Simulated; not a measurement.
For LiGaO₂ (model structure, started from the alpha NaFeO2 type, R-3m, No. 166, 4 atoms in the cell), PBE (PAW) gives:

| Quantity | Result |
|---|---|
| lattice parameter a | 2.947 Å |
| c axis length | 14.622 Å |

Problem. What does PBE-D3(BJ) (PAW) give for the same quantities?

Solution. 
- lattice constant a: 2.921 Å (drops by 0.9 %)
- lattice parameter c: 14.377 Å (drops by 1.7 %)

Changes are worked out from the printed values.

Unless a cell is named, each level is at its own relaxed cell (PBE 9.16, PBE-D3(BJ) 8.86 Å³/atom).

The program's density-functional and Hartree–Fock values are scalar-relativistic unless marked +SOC, with PAW data made under PBE.

A model structure was made by putting elements into a prototype or built by hand; it is no filed structure, need not be a known phase, and can be a saddle point held by its symmetry.
